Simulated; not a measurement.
The reference is ZnCu2SnSe4 (space group I-4, No. 82; a = 5.764 Å, c = 11.526 Å).

(Cell as relaxed with PBE.)

Levels (PAW, earlier PAW set): PBE (420 eV, no SOC); r2SCAN (500 eV, no SOC).

Each level relaxes its own structure.

```tsv
base	PBE	r2SCAN
volume per atom	23.93 Å³	23.10 Å³
lattice parameter a	5.764 Å	5.699 Å
```

It is then changed as follows: full substitution Se → Br, then cell and atoms are relaxed.

```json
[
 {"quantity": "volume per atom", "PBE": "31.94 Å³", "r2SCAN": "___"},
 {"quantity": "c/a ratio", "PBE": "1.611", "r2SCAN": "___"}
]
```

Given the PBE results, estimate those of r2SCAN.


- volume per atom, r2SCAN: 30.05 Å³
- c/a ratio, r2SCAN: 1.456

PBE's volume per atom lies 1.89 Å³ above r2SCAN's (6.3 %); PBE's c/a ratio lies 0.155 above r2SCAN's. The two levels end in clearly different cell shapes (a soft spacing or a collapse), which may drive these differences. Neither level is exact; r2SCAN is the comparison here, not a measurement.

Whether these cells are dynamically stable was not tested. As relaxed here, ZnCu2SnBr4 is a hypothetical phase, not in the database extracts checked. No Hubbard U is applied. All final runs are without spin polarisation. ZnCu2SnBr4 changed shape or symmetry markedly on relaxing and may have left the parent's structure type.
